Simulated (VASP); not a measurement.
## Sn: stress against strain

Sn (diamond, Fd-3m, 33.957 Å³/atom and stress up to 0.08 GPa in the relaxed cell, cube axes along x, y and z) under a strain ε along a cube axis (axis z), the other axes held. LDA in VASP (plane waves, PAW), 480 eV, 8×8×8 Γ-centred mesh, Methfessel-Paxton smearing 0.10 eV; ions are relaxed, or left where forces stay under 0.02 eV/Å, within the symmetry of each cell. Stress is positive for a compressed cell.

Here s stands for strain and y for stress zz.

```csv
strain (%),stress zz (GPa)
-3.00,?
-1.50,0.98
-1.00,0.62
-0.50,0.26
0.00,-0.08
0.50,-0.42
1.00,-0.73
1.50,-1.04
```

Taking a straight line for y over the 7 complete rows: Means: s 0, y -0.059. About the means, the sum of products is -4.7200 and the sum of squares of s is 7.0000; the slope is their ratio. Least squares gives y = -0.059 - 0.6743·s. Residuals (row less fit): 0.028, 0.005, -0.018, -0.021, -0.024, 0.003, 0.030; standard error 0.025 (degrees of freedom: 5). The slope gives the elastic constant C11 = 67.4 ± 0.9 GPa (± standard error of the fit, which holds the terms cut off).

Task: Predict the withheld y at s = -3.00 from the fit, and compare with the calculation.

Result: y = -0.059 - 0.6743 × (-3.0) = 1.964 GPa. The calculation gives 2.07 GPa, 0.106 GPa above the prediction (3.4 % of the range of y in the table). The row lies outside the fitted rows, so this is an extrapolation. From the scatter of the fitted rows alone, a prediction at this place has a standard error of 0.039 GPa, so the miss is 2.7 times that.

A polynomial of degree 2 through the 12 other runs of the series gives 2.11 there, much nearer the calculated 2.07 than the line's 1.964 and slightly above it, so curvature accounts for most of the miss. This level leaves no gap over 0.05 eV at strain -3.00, -1.50, -1.00, -0.50, 0.00, 0.50, 1.00, 1.50 %. Sn is here grey tin, stable below 13 °C. Rows are the converged runs of the series near zero and its far end; series whose fitted rows scatter by over a few per cent of the range, as at a crossing or softening among them, aren't shown in this form, nor equations of state whose B0' disagrees with the runs' pressures. Most that stay on the fit to the last digits aren't either.
